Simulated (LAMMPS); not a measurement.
Consider a melt made from Mg (hcp), 4032 atoms, at 1200 K and 0 GPa, brought to that temperature within a few picoseconds in molecular dynamics.

Method: classical MD, pair style eam/fs, file Mg_mm.eam.fs; code LAMMPS.

Estimate the state found, the first peak of g(r), the volume per atom for this model.

state found: liquid; first peak of g(r): 3.10 Å, height 2.7; volume per atom: 29.29 ± 0.06 Å³/atom.
